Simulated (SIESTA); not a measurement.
Band structure of LiBeSb (P6_3mc, 6 atoms in the cell).

```xyz
6
Lattice="4.1724 0.0000 0.0000 -2.0862 3.6134 0.0000 0.0000 0.0000 6.7808" Properties=species:S:1:pos:R:3 pbc="T T T"
Li     0.0000     0.0000     4.4251
Li     0.0000     0.0000     1.0347
Be     2.0862     1.2045     3.4394
Be     0.0000     2.4090     0.0490
Sb     2.0862     1.2045     6.0361
Sb     0.0000     2.4090     2.6457
```

Method: LDA PW92, numerical atomic orbitals DZP, PseudoDojo LDA standard norm-conserving potentials (rewritten from UPF to PSML) (SIESTA).

Settings: XC.functional = LDA; XC.authors = PW92; potentials = PseudoDojo LDA standard; PAO.BasisSize = DZP; PAO.EnergyShift = 0.01 Ry; MeshCutoff = 350 Ry; kgrid.MonkhorstPack = 9 9 5; OccupationFunction = FD; ElectronicTemperature = 50 meV; PAO.Polarization.NonPerturbative = true; MaxSCFIterations = 150; SCF.Mixer.Method = Pulay; SCF.Mixer.Weight = 0.1; SCF.Mixer.History = 6.

The starting cell comes from a database of computed structures (which also holds hypothetical and non-ambient phases and stackings), without a prior relaxation at this level. Spin-orbit coupling is off. Values carry the incompleteness of an atom-centred basis.

Question: Predict the gap along the standard path and the places of the band edges.

Answer: The gap along the path is 1.02 eV, from Γ to M; the smallest direct gap on it is 1.22 eV.

Levels in eV from the top of the valence band on the path, bands 19 to 23:
```csv
point,19,20,21,22,23
Γ,-1.48,-0.12,-0.12,0.00,1.22
M,-4.40,-3.35,-2.57,-1.48,1.02
K,-4.60,-3.73,-3.47,-3.47,1.33
A,-0.92,-0.92,-0.92,-0.92,2.08
L,-2.64,-2.64,-2.32,-2.32,1.40
H,-4.48,-4.48,-1.73,-1.73,1.67
```

Higher empty bands are left out: an atom-centred basis made for the valence describes them poorly.
